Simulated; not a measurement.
Model: Si(100) 2x1 dimer surface, one row of 4 dimers, 5 layers, bottom layer H-capped and fixed, every top atom capped by H; cell 7.7 x 15.3 Å; about 5 Å thick over the host's atoms, 24 atoms held; the lower dihydride is canted and the layers over it are shifted sideways by a few tenths of an Å, alike in all states. The numbers are results of PBE-D3(BJ) (plane waves to 420 eV, PAW), not measurements. k mesh 2 x 1 x 1. The slab states were run without spin polarisation. No Hubbard U. Results hold for this slab, coverage and mesh. All energies are electronic energies at 0 K, without vibrations. Each state was relaxed from one prepared geometry.

One H2O a cell is brought to the surface left by an earlier step (TiCl4 exchanges a ligand with a surface Si-H group and HCl forms), after HCl has left. Relaxed result near the molecule:

```
atom    x (Å)   y (Å)   z (Å)
------  -----  ------  ------
H(30)   8.824   4.436   9.007
H(31)   4.578   4.404   9.000
Si(34)  4.136   8.309   7.678
H(61)   8.880   8.298   9.022
H(62)   8.822  12.142   9.008
H(63)   4.583  12.177   9.001
Ti(a0)  5.348   8.275   9.957
Cl(a2)  3.470   8.123  11.153
Cl(a3)  6.492  10.134   9.687
Cl(a4)  6.543   6.450   9.621
O(b0)   6.330   8.278  12.185
H(b1)   5.849   7.658  12.758
H(b2)   7.251   7.964  12.161
```

### Question
What is the adsorption energy against the free H2O and the slab before, and how much of it is dispersion?

### Answer
-0.36 eV (negative: bound); the D3 term gives -0.16 eV of it. Bonds to the surface: Ti(a0)-O(b0) 2.43 Å.
